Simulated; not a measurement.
The reference is ZnNi in the CsCl type structure (space group Pm-3m, No. 221; a = 2.842 Å; not spin-polarised; relaxed with 0.1 eV smearing). Axes: x, y, z lie along the cube axes.

Method: Kohn–Sham DFT with the PBEsol functional, run with PAW and 420 eV plane waves, scalar-relativistic without spin-orbit coupling.

For the base:

```
Item                            Result
-----------------------------  -------
Shortest interatomic distance  2.461 Å
```

It is then changed as follows: biaxial strain +1.97 %, plane normal [110], relaxed out of plane (Cartesian); in-plane vectors clamped, the third vector and the atoms free.

What does the calculation give for the out-of-plane strain, energy relative to the base and shortest interatomic distance after the change?

The out-of-plane strain comes out as -1.53 %; the energy grows by 8.1 meV/atom; the shortest interatomic distance decreases by 0.0086 Å to 2.453 Å.

No phonon test of stability was made. Starting moments died away, wholly or in part, for the base; another magnetic solution may exist. All final runs are without spin polarisation.
